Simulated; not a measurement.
Bi2Se3 monolayer, on its own PBE+D3(BJ) lattice.

```xyz
5
Lattice="4.1256 0.0000 0.0000 -2.0628 3.5728 0.0000 0.0000 0.0000 25.4000" Properties=species:S:1:pos:R:3 pbc="T T T"
Se     0.0000     2.3819     9.1828
Bi     2.0628     1.1909    10.7625
Se     0.0000     0.0000    12.7000
Bi     0.0000     2.3819    14.6375
Se     2.0628     1.1909    16.2172
```

Values marked by level come from PBE+D3(BJ) (plane waves to 420 eV, PAW); PBE+D3(BJ) with spin-orbit coupling (plane waves to 420 eV, PAW). Geometries and values that name no level are of the first. Values not marked SOC have no spin–orbit coupling. Its k-point mesh 9×9×1, Fermi–Dirac width 0.01 eV. Band edges were also searched for between the mesh points.

All levels ran on one geometry.

```csv
level,mesh,gap (eV)
PBE,9×9×1,0.94
PBE+SOC,9×9×1,0.43
```
